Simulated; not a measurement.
Relaxation of the outer planes of the (110) surface of CoAl in its 1x1 cell (cut with top plane Al + Co, bottom plane Al + Co), outermost plane spacing 2.02 Å in the ideal cut.

Calculation: PBE (plane waves to 420 eV, PAW).

Model: 24-atom slab, Al12Co12, 22.2 Å thick at the start, 13x9x1 mesh, Fermi-Dirac 0.1 eV, dipole correction, all atoms relaxed; symmetry of the start imposed; no spin (magnetic order not tried), no spin-orbit, no U.

| plane | atoms | bulk spacing to the next (Å) | relaxed spacing (Å) | change (%) | rumpling (Å) |
|---|---|---|---|---|---|
| 1 | Co + Al | 2.017 | ? | ? | ? |
| 2 | Co + Al | 2.017 | 2.012 | -0.2 | 0.03 (Al outermost) |

Q: Complete the blanks.

A: 
- 1, relaxed spacing (Å): 2.036
- 1, change (%): 1.0
- 1, rumpling (Å): 0.18 (Al outermost)
